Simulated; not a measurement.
## A computed series for C: pressure series

Base system: C in the diamond structure (space group Fd-3m, No. 227; a = 3.554 Å).

Cell and atoms are relaxed at each pressure.

Calculations: DFT with PBEsol, PAW potentials and a 420 eV plane-wave cutoff, no spin-orbit coupling.

Notes on the quantities. enthalpy: H = E + PV relative to the base's energy.

```tsv
case	band gap	smallest direct gap	enthalpy	density
base	4.03 eV	5.57 eV	–	3.55 g/cm³
pressure −2 GPa	4.02 eV	5.56 eV	-0.07 eV/atom	…
pressure −1 GPa	4.03 eV	5.56 eV	-0.04 eV/atom	3.55 g/cm³
pressure 0.9 GPa	4.04 eV	5.58 eV	+0.03 eV/atom	3.56 g/cm³
pressure 2.1 GPa	…	5.58 eV	+0.07 eV/atom	3.57 g/cm³
pressure 9 GPa	4.08 eV	5.62 eV	+0.31 eV/atom	…
pressure 15 GPa	4.10 eV	5.66 eV	+0.52 eV/atom	3.67 g/cm³
pressure 22.5 GPa	4.14 eV	5.70 eV	+0.77 eV/atom	3.72 g/cm³
pressure 30 GPa	4.17 eV	…	+1.02 eV/atom	3.77 g/cm³
```

### Question
Complete the table.

### Answer

- pressure −2 GPa, density: 3.54 g/cm³
- pressure 2.1 GPa, band gap: 4.05 eV
- pressure 9 GPa, density: 3.62 g/cm³
- pressure 30 GPa, smallest direct gap: 5.74 eV

Load acts through the strain it causes; cell and atoms are relaxed under it. No phonon test of stability was made. Competing high-pressure phases were not computed.
